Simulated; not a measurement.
# A self-consistent single point of LiMnTe₂ (P3m1, 4 atoms in the cell) with the unnamed code

Level of theory: LDA (PW92), default PAW files made with PBE (plane waves; the unnamed code).

This input was run:

Unnamed-code input:
```yaml
crystal:
  lattice:
    - [4.21947700, 0.00000000, 0.00000000]
    - [-2.10973800, 3.65417400, 0.00000000]
    - [0.00000000, 0.00000000, 7.17742300]
  atoms:
    - { symbol: Li, position: [0.00000000, 0.00000000, 0.79697000] }
    - { symbol: Mn, position: [0.33333300, 0.66666700, 0.34877000], spin: 4.0 }
    - { symbol: Te, position: [0.33333300, 0.66666700, 0.99730000] }
    - { symbol: Te, position: [0.66666700, 0.33333300, 0.50966000] }
basis:
  ecutwfc: 420.0
kpoints:
  mp_grid: { grid: [8, 8, 4] }
hamiltonian:
  xc: lda
  pseudopotentials: { kind: paw }
magnetization:
  spin_polarized: true
scf:
  occupations: { method: fermi_dirac, width: 0.1 }
output:
  forces: true
  eigenvalues: true
  stress: true
```

Log, with long lists cut:

```
WARN the atoms were moved onto the symmetric positions of the space group found under crystal.symmetry.tolerance 1.0e-5 (fractional …
WARN dft: RAYON_NUM_THREADS=1 ignored (pool sized by the plan → 1); use --threads N
Pseudopotentials: kind: paw
Pseudopotential: Li, paw, valence charge 3
Pseudopotential: Mn, paw, valence charge 15
Pseudopotential: Te, paw, valence charge 16
Crystal: 4 atoms, lattice volume = 110.667 Å³
Basis set: ecut = 420 eV, 2117 PW (Γ)
Bands: 33, of which v1, the nominal top of the filled ones, is band 25 counted from 1 (24 counted from 0)
Symmetry: 6 space group operations
Space group: P3m1 (ITA 156), of the structure as read, at distance tolerance 4.8e-5 Å
Magnetic group: BNS 156.49 (UNI 1279), of the structure as read, at distance tolerance 4.8e-5 Å
k-points: 35 of 256 (time reversal used)
PAW frozen core: Mn, regenerated for the run's functional, and the local potential with it
PAW frozen core: Te, regenerated for the run's functional, and the local potential with it
Initial density: superposition of atomic densities (chi_scale 0.1, normalization cell, long waves kept (reshape's long-wave potential 0.05 eV rms))
Starting moments: Σ|m| = 4 μB on 1 of 4 sites
Initial wavefunctions: pseudopotential atomic-orbital guess
Eigensolver: davidson
Functional: x = slater, c = lda
SCF iter   1: F=—  HF=-17697.497845 eV  |F-HF|=—  |Δ(HF+E_count)|=         —  Δρ=4.05e-2 (↑4.05e-2 ↓2.26e-2)  dr2=4.70e0  dr2_m=1.29e-1  M=4.044 μB ∫|m|=4.255 μB  β_m=0.30  ethr=3.10e-3  ⟨swp⟩=6.3  Hψ=9670  notcnv=0  defer=23
Mixer restart at iter 1: flushing history
all-band conjugate gradients solve this SCF's bands
preconditioner: auto → Kerker (q_TF=auto, 2.390 Å⁻¹)
spin=Collinear: Kerker preconditioning applied to the charge; magnetization (m = ρ↑ − ρ↓) channel mixes plain (no charge-response kernel on spin).
SCF iter   2: F=—  HF=-17697.756997 eV  |F-HF|=—  |Δ(HF+E_count)|=   2.59e-1  Δρ=1.45e-2 (↑1.45e-2 ↓1.05e-2)  dr2=9.47e-1  dr2_m=2.78e-2  M=4.046 μB ∫|m|=4.310 μB  β_m=0.38  ethr=3.10e-3  ⟨swp⟩=2.8  Hψ=5061  notcnv=0  defer=69
   [... lines left out ...]
SCF iter  12: F=—  HF=-17697.764192 eV  |F-HF|=—  |Δ(HF+E_count)|=   4.52e-7  Δρ=4.73e-6 (↑4.73e-6 ↓2.70e-6)  dr2=1.04e-7  dr2_m=3.71e-9  M=4.061 μB ∫|m|=4.451 μB  β_m=0.98  ethr=6.33e-9  ⟨swp⟩=2.0  Hψ=2624  notcnv=0  defer=69
SCF iter  13: F=—  HF=-17697.764192 eV  |F-HF|=—  |Δ(HF+E_count)|=   8.52e-8  Δρ=3.75e-6 (↑3.75e-6 ↓1.34e-6)  dr2=9.20e-8  dr2_m=2.66e-9  M=4.061 μB ∫|m|=4.451 μB  β_m=0.99  ethr=2.07e-10  ⟨swp⟩=1.8  Hψ=2524  notcnv=0  defer=69
SCF iter  14: F=—  HF=-17697.764192 eV  |F-HF|=—  |Δ(HF+E_count)|=   4.61e-9  Δρ=4.54e-6 (↑4.02e-6 ↓4.54e-6)  dr2=1.31e-7  dr2_m=2.74e-10  M=4.061 μB ∫|m|=4.451 μB  β_m=0.98  ethr=1.84e-10  ⟨swp⟩=2.0  Hψ=2530  notcnv=0  defer=69
SCF iter  15: F=-17697.764192 eV  HF=-17697.764192 eV  |F-HF|=2.95e-8  |Δ(HF+E_count)|=   9.83e-9  Δρ=2.56e-6 (↑2.56e-6 ↓1.74e-6)  dr2=3.20e-8  dr2_m=3.05e-10  M=4.061 μB ∫|m|=4.451 μB  ethr=1.84e-10  ⟨swp⟩=9.4  Hψ=9025  notcnv=0
SCF 1 converged in 15 iterations: F = -17697.764192 eV  dr2 = 3.20e-8
SCF converged after 15 iterations
Magnetization: 4.0605 μB (27.0303 up, 22.9697 down)
Absolute magnetization: 4.4561 μB (∫|ρ↑−ρ↓|, with the PAW one-centre terms)
Spin contamination: 0.3185 ħ² per cell (⟨S²⟩ above its minimum at these occupations)
Per-site moments (μB) at R_I (Å): [(0.012806147265600906, 1.1668780932433018), (3.747818877617263, 1.0405926554966252), (-0.08956219093904429, 1.0405926554966252), (-0.011799668461913696, 1.112081047439048)]
Free energy (F): -17697.764192 eV
Harris-Foulkes:  -17697.764192 eV  (|F-HF|=2.95e-8)
Internal energy: -17697.694754 eV  (E = F + TS)
E sigma→0 (E₀):  -17697.729473 eV
Entropy (-TS):   -0.069438 eV (-17.360 meV/atom)
Fermi energy:    6.296025 eV
--- Per-component energies (eV) ---
  E_band       = -1016.967108
  E_kinetic    = 684.452023
  E_local      = -5963.582054  (includes V_loc(G=0)·N_el)
  E_nonlocal   = -388.301343
  E_hartree    = 3049.081471
  E_xc         = -367.441795
  E_vxc        = -364.005324  (∫ρ·V_xc dr)
  E_paw        = -10286.481589  (= ΣΔE_a)
  E_vpaw       = -1083.702868  (= ΣTr[D̂ρ^β])
  E_aug_tail   = -0.000411  (compensation charges beyond the density's cutoff)
  E_ewald      = -4427.162332
  E_core_change = 1.741275  (= ΣΔE_core)
  E_smearing   = -0.069438  (= −TS)
  E_closure    = 0.000000  (closes the sum)
  Σ components = -17697.764192   (vs F -17697.764192, Δ=0.00e0)
--- Forces (eV/Å), atoms counted from 1 ---
  atom   1  Li    -0.00000000     0.00000000     0.06185856
  atom   2  Mn     0.00000000     0.00000000    -0.02706527
  atom   3  Te     0.00000000     0.00000000     0.26683745
  atom   4  Te    -0.00000000    -0.00000000    -0.30163220
  max |Σ_I F_I| component: 1.46e-6 eV/Å
--- Stress (GPa, compression-positive) ---
       -2.971522       0.000000      -0.000000
        0.000000      -2.971522      -0.000000
       -0.000000      -0.000000      -3.484817
  P = ⅓ Tr σ = -3.1426 GPa (-31.426 kbar)
  The stress holds the Pulay correction. Without it, at fixed plane waves, as pw.x and ABINIT print it: P = -3.1704 GPa
--- Band table (eV; the first three rows and the last of 70) ---
  k-point 0 ↑: bands = ["-74.2526", "-43.4037", "-43.4037", "-43.2634", "-38.7773", "-30.0138", "-30.0138", "-29.9841", "-29.9841", "-29.9725", "-29.4214", "-29.4214", "-29.4191", "-29.4085", "-29.4085", "-5.2523", "-4.0530", "2.1291", "2.9410", [...]
  k-point 1 ↑: bands = ["-74.2526", "-43.4037", "-43.4037", "-43.2634", "-38.7773", "-30.0138", "-30.0138", "-29.9841", "-29.9841", "-29.9725", "-29.4214", "-29.4214", "-29.4191", "-29.4085", "-29.4085", "-5.2099", "-4.1292", "2.3097", "2.9397", [...]
  k-point 2 ↑: bands = ["-74.2526", "-43.4037", "-43.4037", "-43.2634", "-38.7773", "-30.0138", "-30.0138", "-29.9841", "-29.9841", "-29.9725", "-29.4214", "-29.4214", "-29.4191", "-29.4085", "-29.4085", "-5.1615", "-4.2104", "2.4866", "2.9385", [...]
  k-point 34 ↓: bands = ["-70.2710", "-39.4793", "-39.4785", "-39.4783", "-38.7645", "-30.0169", "-30.0161", "-29.9845", "-29.9840", "-29.9695", "-29.4503", "-29.4497", "-29.4402", "-29.4341", "-29.4339", "-4.3164", "-3.6719", "2.3091", "3.1339", [...]
```

The run converged in 15 iterations.

The starting cell comes from a database of computed structures (which also holds hypothetical and non-ambient phases and stackings), without a prior relaxation at this level. Its lattice was rescaled by up to half a per cent. Spin-orbit coupling is off. With one magnetic atom in the cell only a parallel order is possible. With a pressure of about -3 GPa the cell is away from its equilibrium volume at this level. The unnamed code's pressure includes its estimate of the finite-basis (Pulay) stress.

Cost on one core of a shared machine: roughly 40 s.
